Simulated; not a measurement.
**Si on the Ti site (Si_Ti) in TiSi2 (Fddd)**

These are PBE, PAW (plane waves to 420 eV) values and carry that method's errors. Cell and caveats: 48-site cell; 4×5×4 shifted k-points; start: the Ti site; no Hubbard U; not converged in cell size; the relaxation kept the symmetry of the starting site; flagged in the runs: a host that isn't quite at rest in this cell.

Neighbours after relaxation, in Å: of the Si atom: Si 2.57, Si 2.57, Si 2.57, Si 2.57.

Formation energies E_f are those of the neutral cell. Chemical conditions: Si-rich (Δμ(Si) = 0.00 eV, Δμ(Ti) = -1.68 eV; only phases computed here count, gases as isolated molecules at 0 K); Ti-rich (Δμ(Si) = -0.13 eV, Δμ(Ti) = -1.42 eV, bounded by TiSi (Pnma); only phases computed here count, gases as isolated molecules at 0 K). Reference phases: Si: silicon, Ti: hcp Ti.

| charge | moment (μB) | largest move off a lattice site (Å) | E_f, Si-rich (eV) | E_f, Ti-rich (eV) |
|---|---|---|---|---|
| 0 | not spin-polarised | 0.10 | 2.56 | 2.95 |

Flagged in the runs: a host that isn't quite at rest in this cell.

All states together cost very roughly 18 core-minutes.
